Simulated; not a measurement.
Consider Re in the hcp (Mg type) structure (space group P6_3/mmc, No. 194; a = 2.751 Å, c = 4.442 Å).

The other end (x = 1) is Ta in the hcp (Mg type) structure (space group P6_3/mmc, No. 194; a model cell, its experimental status unchecked): 18.11 Å³/atom, gap zero; this end may not be an ambient phase.

Calculations: PBEsol, PAW, 420 eV (no spin-orbit coupling), earlier PAW set.

For the base:

| Quantity | Result |
|---|---|
| Volume per atom | 14.55 Å³ |

Now apply this change: a fraction x = 0.5 of the Re sites is given to Ta, ordered in a cell of 8 atoms (starting symmetry Ama2) and fully relaxed.

Starting cell:

```xyz
8
Lattice="0.0000 0.0000 -4.6154 -2.8586 -4.9513 0.0000 -2.8586 4.9513 0.0000" Properties=species:S:1:pos:R:3 pbc="T T T"
Ta    -2.8586    -3.3009    -1.1539
Ta    -4.2879    -0.8252    -1.1539
Re    -2.8586     1.6504    -1.1539
Re    -1.4293    -0.8252    -1.1539
Ta    -4.2879     0.8252    -3.4616
Re    -2.8586    -1.6504    -3.4616
Ta    -1.4293     0.8252    -3.4616
Re    -2.8586     3.3009    -3.4616
```

### Question
Estimate the effect on the mixing energy and volume per atom.

### Answer
The mixing energy amounts to -0.08 eV/atom (to 0.01 eV only: unlike meshes or grids) (against hcp Re and hcp Ta; against bcc Ta, the stable form, it would be higher); the volume per atom increases by 1.81 Å³, from 14.55 Å³ to 16.36 Å³.

The ordered cell leaves the hcp packing as it relaxes: its atoms end with 8 to 10 near neighbours instead of 12, so both values include this change of structure. These are small ordered cells, not random alloys; other orderings at the same x differ. Stability against distortions was not tested. The final runs are not spin-polarised. This is not the structure that Ta has at room temperature and ambient pressure.
